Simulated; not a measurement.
# Pressure series in Mg2Si

Take Mg₂Si (space group Fm-3m, No. 225; a = 6.3379 Å) as the base.

Cell and atoms are relaxed at each pressure.

Calculations: r2SCAN, spin-orbit coupling left out.

Notes on the quantities. hole mass: degenerate bands, along [100].

```
change             lattice parameter a                   hole mass  band gap
-----------------  -------------------  --------------------------  --------
base                           6.338 Å  0.17, 0.34, 0.34 mₑ (at Γ)   0.45 eV
pressure −2 GPa                6.417 Å  0.16, 0.34, 0.34 mₑ (at Γ)   0.49 eV
pressure −1 GPa                6.376 Å  0.17, 0.34, 0.34 mₑ (at Γ)   0.47 eV
pressure 0.9 GPa               6.307 Å  0.18, 0.34, 0.34 mₑ (at Γ)   0.43 eV
pressure 2.1 GPa               6.267 Å  0.18, 0.34, 0.34 mₑ (at Γ)   0.41 eV
pressure 4.5 GPa               6.197 Å  0.19, 0.34, 0.34 mₑ (at Γ)   0.37 eV
pressure 9 GPa                 6.086 Å  0.21, 0.34, 0.34 mₑ (at Γ)   0.29 eV
pressure 15 GPa                5.967 Å  0.22, 0.34, 0.34 mₑ (at Γ)   0.20 eV
pressure 22.5 GPa              5.848 Å  0.24, 0.34, 0.34 mₑ (at Γ)   0.10 eV
pressure 30 GPa                5.750 Å                           –      zero
```

Load acts through the strain it causes; cell and atoms are relaxed under it. Effective masses come from finite differences of ±0.01 Å⁻¹. Stability against distortions was not tested. Competing high-pressure phases were not computed. The final runs are not spin-polarised. Gaps under 0.05 eV, about the width of the smearing, are given as zero. A zero or small gap of Mg2Si under pressure 9 GPa, Mg2Si under pressure 15 GPa, Mg2Si under pressure 22.5 GPa and Mg2Si under pressure 30 GPa can be the functional's error rather than a property of the material.
